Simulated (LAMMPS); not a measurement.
Symmetric tilt boundaries about [1-10] in HgS (zinc blende) at 0 K, each the lowest of many starting structures.

Level of theory: classical force field (static), pair style sw, file CdTeZnSeHgS0.sw; code LAMMPS.

```
rotation (°)      energy   Σ  excess volume  plane
------------  ----------  --  -------------  -----
38.9          0.645 J/m²   9         0.32 Å  (114)
70.5          0.556 J/m²   3         0.57 Å  (112)
93.4          0.577 J/m²  17         0.34 Å  (334)
130           0.476 J/m²  11         0.18 Å  (332)
148           0.491 J/m²  27         0.39 Å  (552)
153           0.429 J/m²  19         0.46 Å  (331)
```

Caution: in zinc blende a boundary also has a polarity, which the axes of the two grains fix.

Caution (rows 70.5; 93.4; 130; 148): the lowest energy was reached by only one start, so a lower structure may have been missed.
